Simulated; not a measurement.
Run on CdIn3 (P6_3/mmc, 8 atoms in the cell): relaxation of cell and atoms.

Level of theory: PBEsol, PAW files made with PBE (plane waves).

```
CdIn3
1.0
    6.53558     0.00000     0.00000
   -3.26779     5.65998     0.00000
    0.00000     0.00000     5.54681
Cd In
2 6
Direct
  0.66667   0.33333   0.25000
  0.33333   0.66667   0.75000
  0.33395   0.16698   0.75000
  0.66605   0.83303   0.25000
  0.16698   0.33395   0.25000
  0.83303   0.66605   0.75000
  0.83303   0.16698   0.75000
  0.16698   0.83303   0.25000
```

Reference input (self-consistent single point, DFT, PBEsol, plane waves, PAW files made with PBE): kpoints.mp_grid.grid = 3 3 4; hamiltonian.xc = pbesol; hamiltonian.pseudopotentials = {kind: paw} (the program's default PAW files); scf.occupations.method = fermi_dirac; scf.occupations.width = 0.136 eV. This run's input differs from it in these lines:

```diff
@@ -22,2 +22,4 @@
   occupations: { method: fermi_dirac, width: 0.136 }
+relax:
+  cell: {}
 output:
```

Output (repeated stretches shortened):

```
   [... SCF lines of the steps left out ...]
relax step   1: F+E_penalty+E_count = -49520.85719525 eV  Δ(F+E_penalty+E_count) = +0.000e0 eV  max|allowed force component| = 4.459e-2 eV/Å  Δτ_max = 0.0000 Å  P = -1.592 GPa  Ω = 205.183 Å³  (8 SCF iters, dr2 threshold 1.00e-7 eV, accepted)
relax step   2: F+E_penalty+E_count = -49520.95016466 eV  Δ(F+E_penalty+E_count) = -9.297e-2 eV  max|allowed force component| = 3.400e-2 eV/Å  Δτ_max = 0.0086 Å  P = +0.120 GPa  Ω = 196.454 Å³  energy of the carried Pulay correction = +1.167e-3 eV  [...]
   [... lines left out ...]
relax step   8: F+E_penalty+E_count = -49521.16731960 eV  Δ(F+E_penalty+E_count) = -6.509e-6 eV  max|allowed force component| = 1.758e-3 eV/Å  Δτ_max = 0.0004 Å  P = -0.002 GPa  Ω = 197.512 Å³  energy of the carried Pulay correction = +1.021e-3 eV  [...]
relax step   9: F+E_penalty+E_count = -49521.16691508 eV  Δ(F+E_penalty+E_count) = +4.045e-4 eV  max|allowed force component| = 1.781e-3 eV/Å  Δτ_max = 0.0000 Å  P = -0.010 GPa  Ω = 197.512 Å³  stress off target by 2.37e-2 GPa  SCF on the basis [...]
basis re-selected at this cell: Δ(F+E_penalty+E_count) = +4.045e-4 eV, ΔP = -0.008 GPa vs the last step
the relaxation is at rest under the 24 symmetry operations that the run kept from its start: a minimum is not shown …
Free energy (F): -49521.166915 eV
Internal energy: -49520.983414 eV  (E = F + TS)
E sigma→0 (E₀):  -49521.075164 eV
Entropy (-TS):   -0.183501 eV (-22.938 meV/atom)
Fermi energy:    11.156646 eV
--- Forces (eV/Å), atoms counted from 1 ---
  atom   1  Cd    -0.00000000     0.00000000     0.00000000
   [... lines left out ...]
  cell:  # Å, volume = 197.5115 Å³
   [... lines left out ...]
    - { symbol: In, position: [0.66029801396977, 0.830149006984885, 0.25] }
    - { symbol: In, position: [0.16985099301511503, 0.33970198603023005, 0.25] }
    - { symbol: In, position: [0.8301490069848849, 0.66029801396977, 0.75] }
    - { symbol: In, position: [0.8301490069848847, 0.16985099301511503, 0.75] }
    - { symbol: In, position: [0.16985099301511514, 0.830149006984885, 0.25] }
```

The run converged. 

Summary of the result:
| Quantity | Result |
|---|---|
| Free energy E − TS (on the zero of these files) | -49521.1669 eV |
| Fermi level (on the code's own zero) | 11.16 eV |
| Pressure | -0.01 GPa |
| Largest force (vector length) | 0.002 eV/Å |
| Final cell | a = 6.7253 Å, b = 6.7253 Å, c = 5.0425 Å, α = 90.00°, β = 90.00°, γ = 120.00° |
| Final volume per atom | 24.69 Å³ |
| Relaxation steps | 9 |

The starting cell comes from a database of computed structures (which also holds hypothetical and non-ambient phases and stackings), without a prior relaxation at this level. The relaxation keeps the symmetry of its start, so its end need not be a minimum. The 3 × 3 × 4 k-mesh is coarse for a metal, and no denser one was tried: the large change in the cell's shape (c shrinks while a grows) may owe much to the mesh and shouldn't be read as a converged PBEsol result. The program's pressure includes its estimate of the finite-basis (Pulay) stress.

Cost on one core of a shared machine: roughly 40 s.

Keys are those of the program.
